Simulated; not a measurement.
## Sb under a change: pressure 100 GPa

Start from Sb in the A7 type structure (space group R-3m, No. 166; a = 4.322 Å, c = 11.039 Å (hexagonal axes)).

The change: a hydrostatic pressure of 100 GPa.

Method: PBE-D3(BJ), no spin-orbit coupling, earlier PAW set. Settings: 13×13×13 k-points, 0.05 eV Fermi–Dirac smearing.

The volume per atom drops by 13.73 Å³ (29.76 Å³ → 16.03 Å³) and the density goes up by 5.82 g/cm³ (6.79 g/cm³ → 12.61 g/cm³). The relaxed structure is no longer A7 but nearly face-centred cubic, slightly distorted along the threefold axis. Its hexagonal cell (a = 2.836 Å, c/a = 2.435) holds half as many atoms as the A7 one, so a and c/a can't be compared directly between the two. The shortest interatomic distance falls by 0.107 Å (2.932 Å → 2.825 Å) and the band gap is still zero.

Spin-orbit coupling, missing from the scalar runs, can matter with Sb. Load acts through the strain it causes; cell and atoms are relaxed under it. Whether these cells are dynamically stable was not tested. Competing high-pressure phases were not computed; real antimony is body-centred cubic at such pressures. Along this pressure series the structure jumps between pressure 30 GPa and pressure 50 GPa; cells beyond that are another form of it.
